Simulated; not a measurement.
```yaml
crystal:
  lattice:
    - [6.06510, 0.00000, 0.00000]
    - [0.00000, 4.18821, 0.00000]
    - [0.00000, 0.00000, 7.32028]
  atoms:
    - { symbol: Li, position: [0.57562, 0.75000, 0.60744] }
    - { symbol: Li, position: [0.42438, 0.25000, 0.39256] }
    - { symbol: Li, position: [0.92438, 0.25000, 0.10744] }
    - { symbol: Li, position: [0.07562, 0.75000, 0.89256] }
    - { symbol: Nb, position: [0.58133, 0.75000, 0.13410] }
    - { symbol: Nb, position: [0.41867, 0.25000, 0.86590] }
    - { symbol: Nb, position: [0.91867, 0.25000, 0.63410] }
    - { symbol: Nb, position: [0.08133, 0.75000, 0.36590] }
    - { symbol: N, position: [0.59138, 0.25000, 0.64601] }
    - { symbol: N, position: [0.40862, 0.75000, 0.35399] }
    - { symbol: N, position: [0.90862, 0.75000, 0.14601] }
    - { symbol: N, position: [0.09138, 0.25000, 0.85399] }
    - { symbol: N, position: [0.57836, 0.25000, 0.10360] }
    - { symbol: N, position: [0.42164, 0.75000, 0.89640] }
    - { symbol: N, position: [0.92164, 0.75000, 0.60360] }
    - { symbol: N, position: [0.07836, 0.25000, 0.39640] }
```

Calculation: PBEsol, rigid bands (plane waves, PAW, scalar-relativistic). Cell: cell and atoms relaxed with PBEsol.

### Question
Predict the conductivity mass (n e² τ/σ) of dilute electrons at 300 K, by direction if it differs.

### Answer
1.84 (x), 0.45 (y), 3.7 (z) mₑ.

### Question
What conductivity effective mass do dilute holes have at 300 K?

### Answer
2.4 (x), 0.88 (y), 2.6 (z) mₑ.

### Question
And the band gap?

### Answer
1.03 eV at this level; semilocal functionals usually fall short of the measured gap.

Rigid bands, one relaxation time for all states, no polarons. Spin-orbit coupling is left out.

Computed structure with no diffraction record at hand here (it may be known, metastable or hypothetical): LiNbN2 (Pnma).
